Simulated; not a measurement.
Starting geometry of a relaxation of a model of amorphous In9Ga9Zn9O41Ta2, as a machine-learned potential (CHGNet) left it. It is a model cell: composition and starting density were chosen by hand, and all elements were melted together.

```
CELL_PARAMETERS angstrom
      9.60890     0.00000     0.00000
      0.00000     9.60890     0.00000
      0.00000     0.00000     9.60890
ATOMIC_POSITIONS crystal
  In 0.82965 0.06010 0.02875
  In 0.42183 0.22006 0.87014
  In 0.39851 0.73822 0.43205
  In 0.53623 0.95378 0.65640
  In 0.16155 0.70999 0.86418
  In 0.84896 0.27798 0.29287
  In 0.79322 0.93427 0.38254
  In 0.10027 0.86917 0.19305
  In 0.81532 0.17163 0.67307
  Ga 0.38602 0.91677 0.98736
  Ga 0.79288 0.57621 0.43099
  Ga 0.13382 0.49101 0.34050
  Ga 0.89225 0.67644 0.04461
  Ga 0.50330 0.05173 0.25644
  Ga 0.06844 0.73350 0.55142
  Ga 0.87209 0.53737 0.75882
  Ga 0.14486 0.03506 0.79617
  Ga 0.59039 0.71409 0.18640
  Zn 0.32686 0.53204 0.05720
  Zn 0.06227 0.35266 0.01065
  Zn 0.52408 0.40697 0.31800
  Zn 0.56983 0.40010 0.64377
  Zn 0.54937 0.69073 0.82003
  Zn 0.08315 0.05793 0.46227
  Zn 0.33081 0.22163 0.51048
  Zn 0.82671 0.86481 0.76516
  Zn 0.25923 0.20431 0.19211
  O  0.49098 0.87413 0.15348
  O  0.18140 0.92256 0.97588
  O  0.08334 0.67048 0.09912
  O  0.18160 0.22785 0.86670
  O  0.47152 0.95108 0.43052
  O  0.00050 0.86688 0.41332
  O  0.18246 0.48134 0.89277
  O  0.69629 0.63336 0.05133
  O  0.43098 0.22745 0.33731
  O  0.75139 0.95416 0.59585
  O  0.13265 0.85815 0.69295
  O  0.18907 0.67395 0.39429
  O  0.14748 0.58426 0.66603
  O  0.37782 0.70898 0.94336
  O  0.18041 0.37888 0.49017
  O  0.21000 0.40401 0.18070
  O  0.70708 0.72945 0.34426
  O  0.66231 0.43957 0.46944
  O  0.18802 0.04279 0.28868
  O  0.88479 0.64524 0.58608
  O  0.96646 0.20681 0.12236
  O  0.41173 0.11113 0.07595
  O  0.71648 0.22869 0.93809
  O  0.63787 0.87478 0.84877
  O  0.59554 0.19227 0.68219
  O  0.17246 0.14516 0.62082
  O  0.92517 0.70904 0.85017
  O  0.87993 0.86837 0.12571
  O  0.37168 0.35292 0.68687
  O  0.68425 0.38070 0.18878
  O  0.70189 0.08009 0.24120
  O  0.67356 0.51248 0.78986
  O  0.95246 0.36258 0.70481
  O  0.93587 0.48400 0.33007
  O  0.37917 0.01163 0.80648
  O  0.48220 0.40737 0.97802
  O  0.89555 0.15416 0.46258
  O  0.93206 0.04621 0.82261
  O  0.88644 0.47155 0.96888
  O  0.48244 0.73101 0.62643
  O  0.45165 0.59420 0.25960
  Ta 0.16371 0.38285 0.70196
  Ta 0.68454 0.41296 0.99391
```

Level of theory: PBE, scalar-relativistic without spin-orbit coupling (plane waves to 420 eV, PAW). Sampling: the zone centre alone; Fermi-Dirac width 0.02 eV; no spin polarisation. The cell may change its volume and shape.

Bonds are counted up to In-In 3.12 Å, In-Ga 2.90 Å, In-Zn 2.90 Å, In-O 2.72 Å, In-Ta 3.12 Å, Ga-Ga 2.68 Å, Ga-Zn 2.68 Å, Ga-O 2.44 Å, Ga-Ta 2.90 Å, Zn-Zn 2.68 Å, Zn-O 2.32 Å, Zn-Ta 2.90 Å, O-O 1.58 Å, O-Ta 2.60 Å, Ta-Ta 3.12 Å. Two cations that share two anions don't count as bonded, nor two that share one unless they lie closer than In-In 3.04 Å, In-Ga 2.82 Å, In-Zn 2.82 Å, In-Ta 3.04 Å, Ga-Ga 2.61 Å, Ga-Zn 2.61 Å, Ga-Ta 2.82 Å, Zn-Zn 2.61 Å, Zn-Ta 2.82 Å, Ta-Ta 3.04 Å.

What does the relaxation do?

The energy falls by 7 meV/atom in 18 steps, and the largest force component goes from 0.32 to 0.023 eV/Å. The run converged. The volume changes by -1.9 %, to 870.1 Å³ (the energy change holds a step of up to some meV/atom where a fresh plane-wave basis is taken at the new cell). Stress components of up to 0.0 GPa stay. Mean coordination at one set of cut-offs (metal atoms count anions alone where O, N, F or Cl are present): In 5.44 to 5.67, Ga 4.78 to 5.00, Zn 4.11 to 4.11, O 3.46 to 3.56, Ta 6.50 to 6.50.

Which 12 atoms move most, and how (Å, apart from the cell's own change and a common shift)?


```
atom     dx     dy     dz
----  -----  -----  -----
O40   -0.43  -0.11   0.04
O51   -0.26   0.04   0.12
Ga10   0.20  -0.02  -0.12
O47   -0.14   0.17  -0.01
Ga16   0.18   0.05  -0.12
In6   -0.15   0.06   0.13
Zn26  -0.15  -0.05   0.11
Zn24  -0.04   0.16  -0.09
In9    0.03  -0.08   0.15
O48    0.01   0.04   0.16
O38    0.14  -0.06  -0.04
O50    0.14  -0.05  -0.07
```
